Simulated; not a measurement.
Related cells compared by their band gap.

Cell A: Li (bcc, Im-3m), 1 atom in the cell, k-point mesh 24×24×24 on the run's own vectors.
```cif
data_Li2
_chemical_formula_sum 'Li2'
_space_group_name_H-M_alt 'Im-3m'
_space_group_IT_number 229
_space_group_name_Hall '-I 4 2 3'
_cell_length_a 3.32211
_cell_length_b 3.32211
_cell_length_c 3.32211
_cell_angle_alpha 90.000
_cell_angle_beta 90.000
_cell_angle_gamma 90.000
loop_
_atom_site_label
_atom_site_type_symbol
_atom_site_symmetry_multiplicity
_atom_site_Wyckoff_symbol
_atom_site_fract_x
_atom_site_fract_y
_atom_site_fract_z
_atom_site_occupancy
Li1 Li 2 a 0.00000 0.00000 0.00000 1
```
(The calculation used a cell of 1 atom; values per cell refer to that cell.)

Cell B: I (Cmce), 4 atoms in the cell, k-point mesh 8×8×4 on the run's own vectors.
```
I
1.0
    3.66879    -2.24238     0.00000
   -3.66879    -2.24238     0.00000
    0.00000     0.00000    -9.64988
I
4
Direct
  0.32895   0.32895   0.62241
  0.82895   0.82895   0.87759
  0.67105   0.67105   0.37759
  0.17105   0.17105   0.12241
```

Cell C: LiI (rock salt, Fm-3m), 2 atoms in the cell, k-point mesh 10×10×10 on the run's own vectors.
```cif
data_I4Li4
_chemical_formula_sum 'Li4 I4'
_space_group_name_H-M_alt 'Fm-3m'
_space_group_IT_number 225
_space_group_name_Hall '-F 4 2 3'
_cell_length_a 5.85794
_cell_length_b 5.85794
_cell_length_c 5.85794
_cell_angle_alpha 90.000
_cell_angle_beta 90.000
_cell_angle_gamma 90.000
loop_
_atom_site_label
_atom_site_type_symbol
_atom_site_symmetry_multiplicity
_atom_site_Wyckoff_symbol
_atom_site_fract_x
_atom_site_fract_y
_atom_site_fract_z
_atom_site_occupancy
Li1 Li 4 a 0.00000 0.00000 0.00000 1
I1 I 4 b 0.50000 0.50000 0.50000 1
```
(The calculation used a cell of 2 atoms; values per cell refer to that cell.)

Plane-wave PAW calculations with the program, its default PAW set, cutoff 420 eV, 500 eV for r2SCAN. The structures are at rest with PBE+D3(BJ); other levels are single points on them. Neutral cells; Fermi-Dirac smearing of at most 0.10 eV in the solids, energies taken to zero width. The lattices are those relaxed with PBE+D3(BJ), so at other levels the solids can be strained, which adds to the spread. Spin-orbit coupling is left out. A dispersion term ran beside these levels; it doesn't touch the electrons. Gaps are highest filled to lowest empty Kohn-Sham level on the run's k-point mesh, states of defects and surfaces included; edges off the mesh make the true gap smaller, and under 0.08 eV counts as none.

### Question
Predict the band gap (eV) of each cell with PBE.

### Answer
```json
[
 {"cell": "A", "PBE": "none"},
 {"cell": "B", "PBE": "0.84 (indirect)"},
 {"cell": "C", "PBE": "4.37 (indirect)"}
]
```

With PBE the value is lowest for A and highest for C.

### Question
Does the picture change with the functional?

### Answer
```
system           r2SCAN
------  ---------------
A                  none
B       1.01 (indirect)
C       5.01 (indirect)
```

With r2SCAN the value is lowest for A and highest for C.
